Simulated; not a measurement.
This concerns the energy of the planar defects of cell A: its excess over the perfect crystal divided by two times its cross-section, so a mean of the two. Reaction: 32 Al (fcc) → cell A.

Cell A: a periodic cell of Al (fcc, Fm-3m) with two planar defects parallel to (210), composition Al32, 18.3 Å² in cross-section and 30.2 Å long, its in-plane vectors held at the host's; spin state with PBE: run without spin, k-point mesh 10×8×2.
```
CELL_PARAMETERS angstrom
      4.04057     0.00000     0.00000
      2.02028     4.51749     0.00000
      0.00000     0.00000    30.16826
ATOMIC_POSITIONS crystal
  Al 0.86837 0.24978 0.03020
  Al 0.47308 0.05104 0.08964
  Al 0.58789 0.85333 0.99956
  Al 0.18202 0.64938 0.05772
  Al 0.07610 0.84809 0.14919
  Al 0.67422 0.65021 0.20989
  Al 0.77595 0.44945 0.11969
  Al 0.37660 0.24868 0.17977
  Al 0.27340 0.45132 0.27039
  Al 0.87405 0.25055 0.33046
  Al 0.97578 0.04979 0.24027
  Al 0.57390 0.85191 0.30097
  Al 0.46798 0.05062 0.39244
  Al 0.06211 0.84667 0.45059
  Al 0.17692 0.64896 0.36051
  Al 0.78163 0.45022 0.41996
  Al 0.36837 0.74978 0.91996
  Al 0.97308 0.55104 0.86051
  Al 0.08789 0.35333 0.95059
  Al 0.68202 0.14938 0.89244
  Al 0.57610 0.34809 0.80097
  Al 0.17422 0.15021 0.74027
  Al 0.27595 0.94945 0.83046
  Al 0.87660 0.74868 0.77039
  Al 0.77340 0.95132 0.67977
  Al 0.37405 0.75055 0.61969
  Al 0.47578 0.54979 0.70989
  Al 0.07390 0.35191 0.64919
  Al 0.96798 0.55062 0.55772
  Al 0.56211 0.34667 0.49956
  Al 0.67692 0.14896 0.58964
  Al 0.28163 0.95022 0.53020
```

Reference: Al (fcc, Fm-3m), 1 atom in the cell, the relaxed perfect crystal repeated, atoms not moved again, k-point mesh 10×8×39 on the run's own vectors.

Plane-wave PAW calculations with the program, its PAW set soft_1, cutoff 420 eV, 500 eV for r2SCAN. The structures are at rest with PBE, within the held lattices; other levels are single points on them. Neutral cells; Fermi-Dirac smearing of at most 0.10 eV in the solids, energies taken to zero width. The lattices are those relaxed with PBE, so at other levels the solids can be strained, which adds to the spread. Larger cells are relaxed from a start prepared with the learned potential CHGNet, on a coarser mesh till forces fall under 0.03 eV/Å, which some starts already meet. A dispersion term (D3(BJ), or D4 for r2SCAN) was computed beside these levels and is taken off wherever the name lacks it. Space groups of crystals are read within 0.01 Å. Nuclei at rest; no vibrational terms. No structure search was made; lower ones may exist. No correction for cell size. The meshes may leave some tens of mJ/m² unsettled. Cell A has symmetry P2₁/c within 0.02 Å and got no random move, so less symmetric positions, which may lie lower, weren't tried. Values are rounded to 10 mJ/m².

What value does r2SCAN give?

760 mJ/m², for 32 Al (fcc) → cell A.

How does the value move with the functional?


```json
[
 {"Level": "PBE", "value (mJ/m²)": "580", "less r2SCAN": "-180"}
]
```

The levels shown span 180 mJ/m², from PBE (580) to r2SCAN (760).
